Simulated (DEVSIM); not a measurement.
System: TiN/Si3N4/p-Ge capacitor, at 400 K.

Layer 1 from the left is Si3N4, thickness (nm) 9.40. Layer 2 from the left is Ge, thickness (nm) 2000, Na (cm⁻³) 9.1e16.

Metal gate on the left, work function 4.7 eV. Fixed charge at the semiconductor interface -8.9e11 cm⁻² (in units of +e); interface traps 2.8e11 cm⁻² eV⁻¹, uniform in energy, neutral level at 0.5 of the gap above the valence band.

The device is made up for the run: typed textbook-type constants, with dimensions and the other settings drawn at random. Values at 300 K; Nc and Nv go as T^1.5, mobilities as T to minus their exponent, the gap by Varshni's rule with the affinity fixed.

Si3N4: gap (eV) 5.1, affinity (eV) 2.1, permittivity 7.5. Ge: gap (eV) 0.664, affinity (eV) 4, permittivity 16, Nc (cm⁻³) 1.04e19, Nv (cm⁻³) 6e18, Varshni α (eV/K) 0.000477, Varshni β (K) 235.

Simulated with DEVSIM: 1D Poisson equation in equilibrium, Boltzmann statistics, complete ionisation; no quantum confinement or tunnelling. Metal contacts follow the ideal Schottky-Mott rule: no Fermi-level pinning, no interface dipoles.

What does the simulation give for the flat-band voltage, the threshold voltage (band bending 2φF), the minimum of the low-frequency capacitance?

flat-band voltage 0.43 V; threshold voltage (band bending 2φF) 0.89 V; minimum of the low-frequency capacitance 0.217 μF/cm².
